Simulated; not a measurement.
# SnS2: response to strain

Start from SnS2 in the CdI2 type structure (space group P-3m1, No. 164; layered, stacked along the Cartesian z axis).

```
CELL_PARAMETERS angstrom
      3.66939     0.00000     0.00000
     -1.83470     3.17779     0.00000
      0.00000     0.00000     5.80621
ATOMIC_POSITIONS crystal
  Sn 0.00000 0.00000 0.00000
  S  0.33333 0.66667 0.25460
  S  0.66667 0.33333 0.74540
```

Cartesian axes are those of the cell as printed.

Strains are applied to the cell and any free atomic positions relax; under biaxial strain the out-of-plane vector relaxes too.

All numbers come from an electronic-structure code, PBE-D3(BJ), PAW, cutoff 420 eV, spin-orbit coupling left out.

Notes on the quantities. pressure: mean of the normal stresses, compression positive.

| case | pressure | volume per atom | smallest direct gap | band gap |
|---|---|---|---|---|
| base | 0.00 GPa | 22.57 Å³ | 1.70 eV | 1.27 eV |
| biaxial strain −2.00 %, plane normal [001], relaxed out of plane | 2.13 GPa | 22.04 Å³ | 1.90 eV | 1.42 eV |
| biaxial strain −1.95 %, plane normal [001], relaxed out of plane | 2.07 GPa | 22.05 Å³ | 1.90 eV | 1.42 eV |
| biaxial strain +1.08 %, plane normal [001], relaxed out of plane | -1.00 GPa | 22.82 Å³ | 1.42 eV | 1.14 eV |
| isotropic strain −2.15 % | 3.39 GPa | 21.14 Å³ | 1.97 eV | 1.22 eV |
| uniaxial strain ε_xx = −5.64 % | 3.85 GPa | 21.30 Å³ | 1.89 eV | 1.04 eV |
| uniaxial strain ε_xx = +4.16 % | -2.09 GPa | 23.51 Å³ | 1.29 eV | 0.99 eV |
| uniaxial strain ε_yy = −3.01 % | 1.89 GPa | 21.89 Å³ | 1.92 eV | 1.17 eV |
| uniaxial strain ε_zz = −4.68 % | 1.24 GPa | 21.51 Å³ | 1.39 eV | 0.95 eV |
| uniaxial strain ε_zz = +1.34 % | -0.23 GPa | 22.87 Å³ | 1.79 eV | 1.34 eV |

Stability against distortions was not tested.
